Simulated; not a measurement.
Time series of an NVE run of TiN (rock salt; ideal stoichiometry), cell Ti32N32, with the crystal as the starting point [in the run: it stayed crystalline; density 5.30 g/cm³]. Calculation: PBE (plane waves, PAW). Free energies are counted from the first row's. On the run's last frame a denser k-mesh moved the forces by 0.123 eV/Å rms, the static pressure by -0.20 GPa and the free energy by -3 meV/atom, which is about how far such values are converged.

```json
[
 {"t (fs)": "0.0", "F − F0 (eV)": "0.000", "E_kin (eV)": "2.837", "P (GPa)": "-0.27"},
 {"t (fs)": "225.0", "F − F0 (eV)": "0.226", "E_kin (eV)": "2.612", "P (GPa)": "-0.37"},
 {"t (fs)": "450.0", "F − F0 (eV)": "0.369", "E_kin (eV)": "2.469", "P (GPa)": "0.08"},
 {"t (fs)": "675.0", "F − F0 (eV)": "0.763", "E_kin (eV)": "2.076", "P (GPa)": "0.33"},
 {"t (fs)": "900.0", "F − F0 (eV)": "0.167", "E_kin (eV)": "2.669", "P (GPa)": "-0.21"},
 {"t (fs)": "1125.0", "F − F0 (eV)": "0.302", "E_kin (eV)": "2.536", "P (GPa)": "0.17"},
 {"t (fs)": "1350.0", "F − F0 (eV)": "0.479", "E_kin (eV)": "2.359", "P (GPa)": "0.07"},
 {"t (fs)": "1575.0", "F − F0 (eV)": "0.518", "E_kin (eV)": "2.321", "P (GPa)": "0.23"},
 {"t (fs)": "1800.0", "F − F0 (eV)": "0.279", "E_kin (eV)": "2.559", "P (GPa)": "-0.07"},
 {"t (fs)": "2025.0", "F − F0 (eV)": "0.390", "E_kin (eV)": "2.448", "P (GPa)": "0.09"},
 {"t (fs)": "2250.0", "F − F0 (eV)": "0.173", "E_kin (eV)": "2.664", "P (GPa)": "-0.40"},
 {"t (fs)": "2475.0", "F − F0 (eV)": "0.297", "E_kin (eV)": "2.540", "P (GPa)": "-0.08"},
 {"t (fs)": "2700.0", "F − F0 (eV)": "0.542", "E_kin (eV)": "2.296", "P (GPa)": "-0.04"},
 {"t (fs)": "2925.0", "F − F0 (eV)": "0.453", "E_kin (eV)": "2.383", "P (GPa)": "0.14"},
 {"t (fs)": "3150.0", "F − F0 (eV)": "0.367", "E_kin (eV)": "2.470", "P (GPa)": "0.12"},
 {"t (fs)": "3375.0", "F − F0 (eV)": "0.488", "E_kin (eV)": "2.349", "P (GPa)": "0.08"},
 {"t (fs)": "3600.0", "F − F0 (eV)": "0.419", "E_kin (eV)": "2.419", "P (GPa)": "-0.04"},
 {"t (fs)": "3825.0", "F − F0 (eV)": "0.307", "E_kin (eV)": "2.530", "P (GPa)": "-0.09"},
 {"t (fs)": "4050.0", "F − F0 (eV)": "0.248", "E_kin (eV)": "2.589", "P (GPa)": "-0.07"},
 {"t (fs)": "4275.0", "F − F0 (eV)": "0.498", "E_kin (eV)": "2.339", "P (GPa)": "-0.20"},
 {"t (fs)": "4500.0", "F − F0 (eV)": "0.172", "E_kin (eV)": "2.665", "P (GPa)": "-0.27"},
 {"t (fs)": "4725.0", "F − F0 (eV)": "0.299", "E_kin (eV)": "2.538", "P (GPa)": "-0.31"},
 {"t (fs)": "4950.0", "F − F0 (eV)": "0.256", "E_kin (eV)": "2.581", "P (GPa)": "-0.09"},
 {"t (fs)": "5175.0", "F − F0 (eV)": "0.517", "E_kin (eV)": "2.321", "P (GPa)": "0.18"},
 {"t (fs)": "5400.0", "F − F0 (eV)": "0.500", "E_kin (eV)": "2.337", "P (GPa)": "-0.13"},
 {"t (fs)": "5625.0", "F − F0 (eV)": "-0.060", "E_kin (eV)": "2.896", "P (GPa)": "-0.32"},
 {"t (fs)": "5850.0", "F − F0 (eV)": "0.178", "E_kin (eV)": "2.660", "P (GPa)": "-0.16"},
 {"t (fs)": "6075.0", "F − F0 (eV)": "0.461", "E_kin (eV)": "2.376", "P (GPa)": "0.46"},
 {"t (fs)": "6300.0", "F − F0 (eV)": "0.306", "E_kin (eV)": "2.531", "P (GPa)": "-0.10"},
 {"t (fs)": "6525.0", "F − F0 (eV)": "0.242", "E_kin (eV)": "2.595", "P (GPa)": "0.06"},
 {"t (fs)": "6750.0", "F − F0 (eV)": "0.291", "E_kin (eV)": "2.546", "P (GPa)": "-0.31"},
 {"t (fs)": "6975.0", "F − F0 (eV)": "0.296", "E_kin (eV)": "2.541", "P (GPa)": "-0.23"},
 {"t (fs)": "7200.0", "F − F0 (eV)": "0.260", "E_kin (eV)": "2.576", "P (GPa)": "-0.02"},
 {"t (fs)": "7425.0", "F − F0 (eV)": "0.536", "E_kin (eV)": "2.302", "P (GPa)": "-0.13"}
]
```

Estimate the mean temperature and pressure of the run and judge its energy conservation.

With 3N − 3 = 189 degrees of freedom, T = 2⟨E_kin⟩/((3N − 3)k_B) = 304 K over all steps; mean pressure -0.05 ± 0.02 GPa; F + E_kin drifts by 0.00 meV/atom per ps, negligible against the kinetic energy of 39 meV/atom.
